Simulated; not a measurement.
## Molecular dynamics of TiC, 1700 K

System: TiC (rock salt; ideal stoichiometry), cell Ti32C32, started from the crystal [in the run: it stayed crystalline; mean temperature 1739 K (target 1700 K); density 4.65 g/cm³, volume +5 % from the start crystal's].

Calculation: PBE (plane waves, PAW).

```yaml
number_of_atoms: 64
time_step: 1.5 fs; target pressure 0 GPa
sampled_time: 2.6 ps (NVE); in preparation the cell's shape was held
plane_wave_cutoff: 420 eV
k-points: one point, (1/4, 1/4, 1/4)
Fermi-Dirac width: 0.146 eV
spin: not polarised; no spin-orbit coupling
```

| Item | Result |
|---|---|
| mean temperature | 1739 ± 1 K |
| mean pressure | 0.02 ± 0.07 GPa |
| volume per atom | 10.7 Å³ |
| density | 4.65 g/cm³ |
| first peak of g(C-C) | 3.10 Å, height 5.4 |
| first peak of g(C-Ti) | 2.17 Å, height 5.7 |
| first minimum of g(C-Ti) | near 3.0 Å (within a stretch where g is nil) |
| first peak of g(Ti-Ti) | 3.10 Å, height 5.8 |
| coordination of C (bonds up to C-Ti 3.02 Å) | 6.00 (6-fold 100 %) |
| coordination of Ti (bonds up to C-Ti 3.02 Å) | 6.00 (6-fold 100 %) |
| Ti-C-Ti angle | mean 106°, spread 33°, most frequent near 88° |
| C-Ti-C angle | mean 106°, spread 33°, most frequent near 88° |
| state | no diffusion is seen within 2.6 ps, and the crystal keeps its order |
| mean vibrational (phonon) frequency | 12.5 THz |
| list of vibrational (phonon) peaks (above a quarter of the tallest; of peaks within two resolution widths the taller alone) | 7.5, 10.8, 13.4, 15.8, 18.8 THz (resolution 0.8 THz) |

Preparation at the same level, by Langevin dynamics: warm 0.06 ps, from 3400 K down to 1700 K; settle 0.67 ps at 1700 K, volume free; hold 0.13 ps at 1700 K. The single k-point off the zone centre breaks the cell's symmetry and adds a spurious shear stress. A crystal that survives a few picoseconds in a small periodic cell needn't be the stable phase at this temperature. On the run's last frame a denser k-mesh moved the forces by 0.131 eV/Å rms, the static pressure by -0.28 GPa and the free energy by -11 meV/atom, which is about how far such values are converged. Warnings of the run: stress scf threshold loose, symmetry auto disabled.

Averages come from a short run of a small periodic cell.
